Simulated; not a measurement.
A periodic model of amorphous Bi8Ge6O24:

```yaml
crystal:
  lattice:
    - [8.15539, -0.04835, -0.42827]
    - [-0.04835, 8.72813, 0.49866]
    - [-0.42827, 0.49866, 8.99932]
  atoms:
    - { symbol: Bi, position: [0.98113, 0.97769, 0.86258] }
    - { symbol: Bi, position: [0.38980, 0.39646, 0.39348] }
    - { symbol: Bi, position: [0.96086, 0.35686, 0.61297] }
    - { symbol: Bi, position: [0.98119, 0.16279, 0.24129] }
    - { symbol: Bi, position: [0.68664, 0.03101, 0.54236] }
    - { symbol: Bi, position: [0.42462, 0.66853, 0.96713] }
    - { symbol: Bi, position: [0.00245, 0.67358, 0.31951] }
    - { symbol: Bi, position: [0.65645, 0.31067, 0.92632] }
    - { symbol: Ge, position: [0.39986, 0.78916, 0.36643] }
    - { symbol: Ge, position: [0.70036, 0.65234, 0.67181] }
    - { symbol: Ge, position: [0.28407, 0.27625, 0.03154] }
    - { symbol: Ge, position: [0.99644, 0.52077, 0.98725] }
    - { symbol: Ge, position: [0.32814, 0.06202, 0.74563] }
    - { symbol: Ge, position: [0.67136, 0.91689, 0.16413] }
    - { symbol: O, position: [0.65541, 0.78239, 0.03375] }
    - { symbol: O, position: [0.75517, 0.53491, 0.53503] }
    - { symbol: O, position: [0.44648, 0.12088, 0.59784] }
    - { symbol: O, position: [0.80332, 0.83396, 0.69220] }
    - { symbol: O, position: [0.54871, 0.57192, 0.79262] }
    - { symbol: O, position: [0.88551, 0.38437, 0.10392] }
    - { symbol: O, position: [0.48462, 0.94571, 0.24692] }
    - { symbol: O, position: [0.11616, 0.10119, 0.68752] }
    - { symbol: O, position: [0.87288, 0.53855, 0.81495] }
    - { symbol: O, position: [0.19084, 0.83700, 0.37283] }
    - { symbol: O, position: [0.04747, 0.68602, 0.07903] }
    - { symbol: O, position: [0.23643, 0.28680, 0.22935] }
    - { symbol: O, position: [0.85371, 0.23959, 0.43121] }
    - { symbol: O, position: [0.83455, 0.88170, 0.31015] }
    - { symbol: O, position: [0.48511, 0.37057, 0.08185] }
    - { symbol: O, position: [0.40732, 0.62356, 0.26902] }
    - { symbol: O, position: [0.52757, 0.78022, 0.53780] }
    - { symbol: O, position: [0.30764, 0.87446, 0.83567] }
    - { symbol: O, position: [0.74563, 0.09670, 0.08128] }
    - { symbol: O, position: [0.39910, 0.18789, 0.88804] }
    - { symbol: O, position: [0.16561, 0.46676, 0.46521] }
    - { symbol: O, position: [0.79844, 0.14379, 0.74372] }
    - { symbol: O, position: [0.18350, 0.44909, 0.92997] }
    - { symbol: O, position: [0.11207, 0.13788, 0.01741] }
```

Methods: PBE, scalar-relativistic without spin-orbit coupling; r2SCAN, scalar-relativistic without spin-orbit coupling; HSE06, scalar-relativistic without spin-orbit coupling. Neutral PBE cell, which sets geometry, pressure and energy: sampling: a 2×2×2 Γ-centred mesh; Fermi-Dirac width 0.02 eV; no spin polarisation. Exact exchange is cut at the faces of this 8 Å cell, which leaves hybrid gaps a finite-size error.

It comes from a melt-quench run on a machine-learned potential (CHGNet), relaxed afterwards by DFT. O atoms were pushed apart during the dynamics, to hinder bonds among them. The hot cell started wider than the set density and was brought back towards it in steps. It is the lowest in DFT energy of 2 quenches. It is a model cell: composition and starting density were chosen by hand, and all elements were melted together. No dispersion term was used. The simulated quench is rapid and tends to freeze in more defects than a deposited or slowly cooled glass has. A cell of this size samples the disorder only roughly. Volume and shape were free in the relaxation.

Q: Give the pressure and the spacing of the highest filled and lowest empty levels.

A: 
| Quantity | Result |
|---|---|
| Pressure on a 2×2×2 Γ-centred mesh | -0.01 GPa |
| Largest force and stress component on that mesh (the relaxation ran on one k-point at (1/4, 1/4, 1/4)) | 0.04 eV/Å and 0.1 GPa |
| Gap on a 2×2×2 Γ-centred mesh (PBE) | 3.02 eV |
| Gap at the zone centre (PBE) | 3.25 eV |
| Gap at the zone centre (r2SCAN) | 3.67 eV |
| Gap at the zone centre (HSE06) | 4.43 eV |
| Distance between the nearest levels spread over more than a fifth of the atoms or a third of the atoms of their main element (six at least) (PBE, zone centre) | 3.25 eV |

Q: At PBE and the zone centre, how localised are the states just below and above the Fermi level (participation number: the atoms over which a state spreads)?

A: The highest filled state is spread over 15.7 atoms' worth, largest on O27, with weights by element (charge in smoothed Voronoi cells) O 0.79, Bi 0.19, Ge 0.01. The lowest empty state is spread over 26.2 atoms' worth, largest on Bi1, with weights by element (charge in smoothed Voronoi cells) O 0.52, Bi 0.38, Ge 0.10.

Cut-offs for bonds: Bi-Bi 3.26 Å, Bi-Ge 2.95 Å, Bi-O 2.94 Å, Ge-Ge 2.81 Å, Ge-O 2.20 Å, O-O 1.58 Å. Two cations that share two anions don't count as bonded, nor two that share one unless they lie closer than Bi-Bi 3.17 Å, Bi-Ge 2.87 Å, Ge-Ge 2.57 Å.
